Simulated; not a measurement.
# PBE-D3(BJ) against r2SCAN+rVV10: Sb2Te3, two layers a cell, second shifted by a/√3 one way, start P-3m1

The parent structure is Sb2Te3 in the Bi2Te3 type structure (space group R-3m, No. 166; a = 4.276 Å, c = 29.826 Å (hexagonal axes)).

(Cell as relaxed with PBE-D3(BJ).)

Levels (PAW, earlier PAW set): PBE-D3(BJ) (420 eV, spin-orbit coupling left out); r2SCAN+rVV10 (500 eV, without spin-orbit coupling).

Each level relaxes its own structure.

```json
[
 {"base": "volume per atom", "PBE-D3(BJ)": "31.49 Å³", "r2SCAN+rVV10": "32.82 Å³"},
 {"base": "lattice parameter a", "PBE-D3(BJ)": "8.081 bohr", "r2SCAN+rVV10": "8.101 bohr"}
]
```

It is then changed as follows: the layers are restacked (two layers a cell, second shifted by a/√3 one way, start P-3m1; a/√3 is a third of the long diagonal of a hexagonal layer's cell, and shifts in brackets are in units of the in-plane vectors) and relaxed within P-3m1, whose symmetry keeps the layers from sliding sideways to a better stacking.

| quantity | PBE-D3(BJ) | r2SCAN+rVV10 |
|---|---|---|
| energy relative to the base (σ→0) (to 0.01 eV only: unlike meshes or grids) | +0.02 eV/atom | ___ |
| shortest interatomic distance | 5.662 bohr | ___ |

Question: What does r2SCAN+rVV10 give?

Answer: 
- energy relative to the base (σ→0) (to 0.01 eV only: unlike meshes or grids), r2SCAN+rVV10: +0.01 eV/atom
- shortest interatomic distance, r2SCAN+rVV10: 5.659 bohr

The two differ in detail. Neither level is exact; r2SCAN+rVV10 is the comparison here, not a measurement.

No phonon test of stability was made.
